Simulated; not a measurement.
Energy of BAs (space group No. 180) less that of zinc-blende BAs, by level of theory

The No. 180 phase is hypothetical: a generated cell of cinnabar type, relaxed at each level. No measured value is used here.

```
level (code)         value (meV/atom)
-------------------  ----------------
PBE                      447
PBEsol                     …
PBE-D3(BJ)               423
```

Question: Complete the blanks.

Answer: 
- PBEsol, value (meV/atom): 413

Each level is taken at its own relaxed cell. The program's density-functional and Hartree–Fock values are scalar-relativistic unless marked +SOC, with PAW data made under PBE.
